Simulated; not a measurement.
**Amorphous Zr20O45Nb2**

Preparation: random packing, a CHGNet melt and quench, and a DFT relaxation. O atoms were pushed apart under 1.9 Å during the dynamics, to hinder bonds among them. The hot cell started wider than the set density and was brought back towards it in steps. It is the lowest in DFT energy of 2 quenches. It is a model cell: composition and starting density were chosen by hand, and all elements were melted together. No dispersion term was used.

Methods: PBE, scalar-relativistic without spin-orbit coupling; r2SCAN, scalar-relativistic without spin-orbit coupling; HSE06, scalar-relativistic without spin-orbit coupling. Geometry, pressure, stress and energy are those of the PBE run. Its sampling: a 2×2×2 Γ-centred mesh; Fermi-Dirac width 0.02 eV; no spin polarisation. Other functionals are single points at the zone centre (r2SCAN at 500 eV; exact exchange cut at the cell's faces), free to take moments where seeds were set.

```yaml
number_of_atoms_in_the_cell: 67
Density (held, not predicted): 5.23 g/cm^3
volume_per_atom: 12.93 Å³
Pressure on a 2×2×2 Γ-centred mesh: 0.09 GPa
Largest force and stress component on that mesh (the relaxation ran on the zone centre alone): 0.09 eV/Å and 0.2 GPa
Energy relative to monoclinic ZrO2 + Nb2O5 (C2/m) (lowest mix at this level among the phases computed, not always the ambient ones): 172 meV/atom
Gap on a 2×2×2 Γ-centred mesh (PBE): 3.23 eV
Gap at the zone centre (PBE): 3.26 eV
Gap at the zone centre (r2SCAN): 3.67 eV
Gap at the zone centre (HSE06): 4.74 eV
```

Neighbours within Zr-Zr 3.41 Å, Zr-O 3.00 Å, Zr-Nb 3.27 Å, O-O 1.58 Å, O-Nb 2.53 Å, Nb-Nb 3.12 Å count as bonded. Two cations that share two anions don't count as bonded, nor two that share one unless they lie closer than Zr-Zr 3.32 Å, Zr-Nb 3.18 Å, Nb-Nb 3.04 Å.

```yaml
Mean coordination of Zr by anions: 6.60 (1 with 5, 8 with 6, 9 with 7, 2 with 8)
Mean coordination of O: 3.20 (3 with 2, 30 with 3, 12 with 4)
Mean coordination of Nb by anions: 6.00 (1 with 5, 1 with 7)
Mean Zr-O bond: 2.191 Å (spread 0.196 Å, 132 counted)
Mean O-Nb bond: 2.036 Å (spread 0.132 Å, 12 counted)
```

Its density started from a set value of 5.23 g/cm³. The simulated quench (nominally 300 K/ps over its main leg) is rapid and tends to freeze in more defects than a deposited or slowly cooled glass has. Values belong to this one cell and scatter from quench to quench. The volume was held where the preparation left it and the shape relaxed, at a PBE pressure of 0.1 GPa.
